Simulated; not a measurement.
Start from LiTaO₃ (space group P4/mbm, No. 127; a = 5.369 Å, c = 3.915 Å; a cell from a computed database, its experimental status unchecked).

Calculations: Kohn–Sham DFT with the PBEsol functional, run with PAW and 420 eV plane waves, scalar-relativistic without spin-orbit coupling.

For the base:

The shortest interatomic distance comes out as 1.957 Å and the band gap is 2.41 eV. The width of the top valence band is 0.99 eV and the smallest direct gap comes out as 2.72 eV. The gap character is indirect, Z → Γ.

The change: Al takes the place of Ta on all its sites, then cell and atoms are relaxed.

Question: What does the calculation give for the shortest interatomic distance, band gap, width of the top valence band, smallest direct gap and gap character after the change?

Answer: The shortest interatomic distance drops by 0.487 Å, from 1.957 Å (Ta–O) to 1.470 Å (O–O, a different kind of bond); the band gap shrinks by 0.53 eV to 1.88 eV; the width of the top valence band rises by 0.28 eV, from 0.99 eV to 1.27 eV; the smallest direct gap decreases by 0.49 eV to 2.23 eV; the gap character changes from indirect, Z → Γ to indirect, Z → k = (0.286, 0.286, 0) in the run's primitive reciprocal basis.

Spin-orbit coupling, missing from the scalar runs, can matter with Ta. Whether these cells are dynamically stable was not tested. Al gives two electrons fewer than Ta, and part of the oxygen pairs up into peroxide-like O–O units, so the gap is no longer that of a plain oxide. As relaxed here, LiAlO3 is a hypothetical phase, not in the database extracts checked.
